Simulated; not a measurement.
# H2O on the (0001) surface of 4H silicon carbide (H on every top atom; a constructed slab, bottom: 1 H on 1 bottom sites), one in a cell of 33 Å², started at the site 'hollow H-H-H over C at depth 2.1 Å'

Host crystal: 4H silicon carbide, with a band gap (PBE, scalar-relativistic without spin-orbit coupling).

Calculation: PBE with D3(BJ) dispersion (plane waves to 420 eV, PAW).

Set-up: 43 atoms, 10.8 Å thick at the start with caps and adatoms under the adsorbate (thin: gaps and levels are the slab's own); mesh 4x4x1; 0.01 eV smearing; dipole correction on; 20 atoms held, the rest relaxed; no symmetry held; no spin, no spin-orbit, no U. At the end no host atom lies within bonding distance. In D3-corrected PBE it is, or lies within 0.03 eV of, the lowest of the starts that converged.

The adsorption energy against H2O(g) is -0.14 eV, the change of the step from the bottom to the top vacuum level, against the clean slab is 0.17 eV and the energy released by relaxation comes out as 0.24 eV. The height of the binding atom over the mean of the host atoms within 0.3 Å of the top one is 2.255 Å and the nearest host atoms of the binding atom comes out as H at 2.82 Å, H at 2.91 Å, H at 2.92 Å. The largest move of a host atom is 0.05 Å and the cost is about 14 core-minutes (a rough figure).

A negative adsorption energy means that the adsorbate is more stable on the surface than in its reference.
